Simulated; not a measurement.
ZnTe: response to strain

Base system: ZnTe in the zinc blende structure (space group F-43m, No. 216; a = 6.1792 Å). Axes: x, y, z lie along the cube axes.

Strains are applied to the cell and any free atomic positions relax; under biaxial strain the out-of-plane vector relaxes too.

Method: PBE (PAW; 420 eV plane waves; spin-orbit coupling left out), earlier PAW set.

Notes on the quantities. electron mass: principal values.

| variant | volume per atom | electron mass | band gap |
|---|---|---|---|
| base | 29.49 Å³ | 0.077 mₑ (at Γ) | 1.07 eV |
| biaxial strain +1.06 %, plane normal [001], relaxed out of plane | 29.78 Å³ | 0.075 mₑ (at Γ) | 0.97 eV |
| biaxial strain −2.08 %, plane normal [110], relaxed out of plane | 28.71 Å³ | 0.079, 0.083, 0.088 mₑ (at Γ) | 1.09 eV |
| biaxial strain −2.35 %, plane normal [111], relaxed out of plane | 28.51 Å³ | 0.077, 0.088, 0.088 mₑ (at Γ) | 1.12 eV |
| isotropic strain −2.62 % | 27.23 Å³ | 0.094 mₑ (at Γ) | 1.45 eV |
| isotropic strain +0.78 % | 30.19 Å³ | 0.072 mₑ (at Γ) | 0.97 eV |
| isotropic strain +2.12 % | 31.41 Å³ | 0.062 mₑ (at Γ) | 0.80 eV |
| uniaxial strain ε_xx = −2.72 % | 28.69 Å³ | 0.083 mₑ (at Γ) | 1.13 eV |
| uniaxial strain ε_zz = −2.75 % | 28.68 Å³ | 0.083 mₑ (at Γ) | 1.13 eV |
| tensor shear ε_yz = +0.73 % | 29.49 Å³ | 0.077 mₑ (at Γ) | 1.03 eV |

Spin-orbit coupling, missing from the scalar runs, can matter with Te. Effective masses come from finite differences of ±0.01 Å⁻¹. One number stands for values within 4 % of each other. No phonon test of stability was made.
